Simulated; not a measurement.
Adsorption energy and surface dipole of F on the 1x1 (110) surface of bcc Mo, one in a 2x2 cell, started at the site 'hollow Mo-Mo-Mo', worked from the runs' numbers; total energies count from the potentials' own zero.

The numbers are results of PBE (plane waves to 420 eV, PAW), not measurements.

Slab: 17 atoms, 6.5 Å thick at the start under the adsorbate (thin: gaps and levels are the slab's own); k 6x6x1, smearing 0.1 eV, dipole-corrected; 8 atoms held, the rest relaxed; symmetry of the start imposed; no spin, no spin-orbit, no U, no dispersion correction. At the end it is bonded to 3 Mo. In PBE it is, or lies within 0.03 eV of, the lowest of the starts that converged.

```json
[
 {"quantity": "slab with the adsorbate", "value": "-80095.943 eV"},
 {"quantity": "clean slab, same cell and mesh", "value": "-79286.427 eV"},
 {"quantity": "reference, ½ F2(g)", "value": "-805.593 eV"},
 {"quantity": "area of the cell", "value": "28.26 Å²"},
 {"quantity": "change of the step from the bottom to the top vacuum level", "value": "0.088 eV"}
]
```

### Question
What is the adsorption energy against this reference?

### Answer
E(slab + adsorbate) − E(slab) − E(reference) = -3.92 eV, so in this state the adsorbate is more stable than in the reference, at a coverage of 3.54 a nm².
